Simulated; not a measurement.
## SrO, response to strain

Start from SrO in the rock salt structure (space group Fm-3m, No. 225).

```
SrO
1.0
    0.00000     2.56121     2.56121
    2.56121     0.00000     2.56121
    2.56121     2.56121     0.00000
Sr O
1 1
Direct
  0.00000   0.00000   0.00000
  0.50000   0.50000   0.50000
```

Cartesian axes are those of the cell as printed.

Strains are applied to the cell and any free atomic positions relax.

Method: PBEsol, no spin-orbit coupling.

Candidates:
(a) uniaxial strain ε_zz = +1.00 %
(b) uniaxial strain ε_zz = −3.00 %
(c) uniaxial strain ε_zz = +2.50 %
(d) uniaxial strain ε_zz = −1.50 %

Notes on the quantities. energy relative to the base: free energy F.

Problem. Order them by energy relative to the base, highest first.

Solution. (b) uniaxial strain ε_zz = −3.00 % (+9.9 meV/atom), (c) uniaxial strain ε_zz = +2.50 % (+5.4 meV/atom), (d) uniaxial strain ε_zz = −1.50 % (+2.3 meV/atom), (a) uniaxial strain ε_zz = +1.00 % (+0.9 meV/atom)

No phonon test of stability was made.
